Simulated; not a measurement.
A geometry from early in the relaxation of Ru on the (0001) surface of 4H silicon carbide (H on every top atom; a constructed slab, bottom: 1 H on 1 bottom sites), one in a cell of 33 Å², started at the site 'bridge H-H (span 3.1 Å)'.

Host crystal: 4H silicon carbide, with a band gap (PBE, scalar-relativistic without spin-orbit coupling).

```
CELL_PARAMETERS angstrom
      6.18818     0.00000     0.00000
     -3.09409     5.35912     0.00000
      0.00000     0.00000    30.00000
ATOMIC_POSITIONS crystal
  C  0.00000 0.00000 0.35699
  C  0.00000 0.50000 0.35699
  C  0.50000 0.00000 0.35699
  C  0.50000 0.50000 0.35699
  Si 0.33333 0.16667 0.37813
  Si 0.33333 0.66667 0.37813
  Si 0.83333 0.16667 0.37813
  Si 0.83333 0.66667 0.37813
  C  0.33333 0.16667 0.44144
  C  0.33333 0.66667 0.44144
  C  0.83333 0.16667 0.44144
  C  0.83333 0.66667 0.44144
  Si 0.00000 0.00000 0.46251
  Si 0.00000 0.50000 0.46251
  Si 0.50000 0.00000 0.46251
  Si 0.50000 0.50000 0.46251
  C  0.00000 0.00000 0.52569
  C  0.00000 0.50000 0.52569
  C  0.50000 0.00000 0.52569
  C  0.50000 0.50000 0.52569
  Si 0.16667 0.33333 0.54695
  Si 0.16667 0.83333 0.54695
  Si 0.66667 0.33333 0.54695
  Si 0.66667 0.83333 0.54695
  C  0.16667 0.33333 0.61039
  C  0.16667 0.83333 0.61039
  C  0.66667 0.33333 0.61039
  C  0.66667 0.83333 0.61039
  Si 0.00000 0.00000 0.63099
  Si 0.00000 0.50000 0.63099
  Si 0.50000 0.00000 0.63099
  Si 0.50000 0.50000 0.63099
  H  0.00000 0.00000 0.32024
  H  0.00000 0.50000 0.32024
  H  0.50000 0.00000 0.32024
  H  0.50000 0.50000 0.32024
  H  0.00000 0.00000 0.68097
  H  0.00000 0.50000 0.68097
  H  0.50000 0.00000 0.68097
  H  0.50000 0.50000 0.68097
  Ru 0.00000 0.25000 0.71297
```

Slab: 41 atoms, 10.8 Å thick at the start with caps and adatoms under the adsorbate (thin: gaps and levels are the slab's own); k 4x4x1, smearing 0.01 eV, dipole-corrected; one frame; start symmetry kept, larger cells not searched; spin-polarised, no spin-orbit, no U, no dispersion correction.

Task: Which of the free atoms feel forces over three tenths of the largest in PBE, and what are they? Held atoms (counted from 1): 1, 2, 3, 4, 5, 6, 7, 8, 9, 10, 11, 12, 13, 14, 15, 16, 33, 34, 35, 36.

Result: 

```
atom  Fx (eV/Å)     Fy     Fz
----  ---------  -----  -----
Ru41      -0.04  -0.02  -1.44
H37        0.09  -0.15   1.36
H38       -0.09   0.15   1.36
Si29      -0.74   0.90  -0.66
Si30       0.41  -1.10  -0.66
C25        0.24   0.14  -0.58
C26       -0.08  -0.04   0.47
Si31       0.39   0.22   0.12
```
